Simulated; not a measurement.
```
CELL_PARAMETERS angstrom
      3.75505     0.00000     0.00000
     -1.87752     3.25197     0.00000
      0.00000     0.00000    27.42000
ATOMIC_POSITIONS crystal
  Se 0.66667 0.33333 0.32958
  Zr 0.00000 0.00000 0.38768
  Se 0.33333 0.66667 0.44564
  Se 0.66667 0.33333 0.55436
  Zr 0.33333 0.66667 0.61235
  Se 0.00000 0.00000 0.67040
```

Levels used, each named beside its values: PBE+D3(BJ) (plane waves to 420 eV, PAW); PBE (plane waves to 420 eV, PAW); r2SCAN (plane waves to 500 eV, PAW); PBE+D3(BJ) with spin-orbit coupling (plane waves to 420 eV, PAW); HSE06 (plane waves to 420 eV, PAW). Geometries and values that name no level are of the first. Values not marked SOC have no spin–orbit coupling; PBE gaps are too small against experiment. Its k-point mesh 9×9×1, Fermi–Dirac width 0.01 eV. HSE06 ran on meshes of its own (9×9×1); its edges and gaps are taken over the mesh and over extra points off it, mostly where PBE has its edges. A dipole correction is on.

### Question
Name the layers and their stacking, and give its binding and gap.

### Answer
2 layers of ZrSe2, started at antiparallel, shifted by (1/3,2/3) (ZrSe2 octahedral (1T); facing atoms over hollows or bridges).
```
Quantity                                                                                                                                   Result
--------------------------------------------------------------------------------------------------  ---------------------------------------------
step of the vacuum level across the stack (top less bottom)                                                                              -0.09 eV
interaction energy of the frozen layers                                                                                              -24.9 meV/Å²
interaction energy without the D3 term at this geometry                                                                               +3.3 meV/Å²
interaction energy at r2SCAN, without a dispersion term, at this geometry                                                             -2.2 meV/Å²
r2SCAN gap over the mesh and listed points off it                                                                                         0.61 eV
spacing and interaction energy when relaxed at plain PBE (a flat surface, so the spacing is loose)                          3.9 Å and -0.8 meV/Å²
PBE gap over the mesh and listed points off it                                                      0.29 eV, indirect (lowest direct gap 1.02 eV)
valence and conduction edges under the vacuum level of the lower face                                                            5.54 and 5.25 eV
HSE06 gap at the same geometry                                                                                                            0.94 eV
PBE+SOC gap at the same geometry                                                                                                          0.14 eV
```
